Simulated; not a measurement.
**Hypothetical P-3m1 In2O3, pressure series**

Consider In2O3 (space group P-3m1, No. 164; a hypothetical phase, not in the database extracts checked).

```
CELL_PARAMETERS angstrom
      3.41911     0.00000     0.00000
     -1.70956     2.96104     0.00000
      0.00000     0.00000     6.09373
ATOMIC_POSITIONS crystal
  In 0.33333 0.66667 0.76377
  In 0.66667 0.33333 0.23623
  O  0.33333 0.66667 0.34661
  O  0.66667 0.33333 0.65339
  O  0.00000 0.00000 0.00000
```

Cell and atoms are relaxed at each pressure.

Levels (PAW): PBEsol (420 eV, no spin-orbit coupling); HSE06 (420 eV, scalar-relativistic without spin-orbit coupling).

Band gaps by level, all at the geometries relaxed with PBEsol:

| case | PBEsol | HSE06 |
|---|---|---|
| base | 0.70 eV | 2.18 eV |
| pressure 0.3 GPa | 0.71 eV | 2.19 eV |
| pressure 0.7 GPa | 0.72 eV | 2.20 eV |
| pressure 1.5 GPa | 0.74 eV | [?] |
| pressure 3 GPa | 0.77 eV | [?] |
| pressure 5 GPa | 0.80 eV | [?] |
| pressure 7.5 GPa | 0.85 eV | 2.35 eV |
| pressure 10 GPa | 0.89 eV | [?] |

Question: Complete the table.

Answer: 
- pressure 1.5 GPa, HSE06: 2.23 eV
- pressure 3 GPa, HSE06: 2.28 eV
- pressure 5 GPa, HSE06: 2.29 eV
- pressure 10 GPa, HSE06: 2.40 eV

Single points use the geometry relaxed with PBEsol. The hybrid gap comes from the SCF mesh plus the semilocal run's edge points and a few special points and is an upper bound. Its uneven steps (0.05 eV from 1.5 to 3 GPa, then 0.01 eV to 5 GPa), where PBEsol rises evenly, are probably scatter from this k-point sampling, not a feature of the material. Load acts through the strain it causes; cell and atoms are relaxed under it. No phonon test of stability was made. Competing high-pressure phases were not computed. The base started in P3m1 and relaxed to P-3m1 at this level.
